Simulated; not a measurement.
**AlSb, response to strain**

Take AlSb in the zinc blende structure (space group F-43m, No. 216; a = 6.226 Å) as the base. Axes: x, y, z lie along the cube axes.

Strains are applied to the cell and any free atomic positions relax; under biaxial strain the out-of-plane vector relaxes too.

Calculations: PBE, PAW, 420 eV (no spin-orbit coupling).

Question: Only one of these has a direct gap. Which?
(A) uniaxial strain ε_yy = +1.28 %
(B) biaxial strain +0.63 %, plane normal [111], relaxed out of plane
(C) strain tensor (xx, yy, zz, yz, xz, xy) = (+0.68, −0.12, −1.83, −0.11, +0.36, −1.28) %
(D) biaxial strain +0.66 %, plane normal [001], relaxed out of plane

Answer: A, uniaxial strain ε_yy = +1.28 %. Computed: uniaxial strain ε_yy = +1.28 %: direct at Γ; strain tensor (xx, yy, zz, yz, xz, xy) = (+0.68, −0.12, −1.83, −0.11, +0.36, −1.28) %: indirect, Γ → V; biaxial strain +0.66 %, plane normal [001], relaxed out of plane: indirect, Γ → N; biaxial strain +0.63 %, plane normal [111], relaxed out of plane: indirect, Γ → T

Spin-orbit coupling, missing from the scalar runs, can matter with Sb. Stability against distortions was not tested. k-point labels follow each cell's own Brillouin zone.
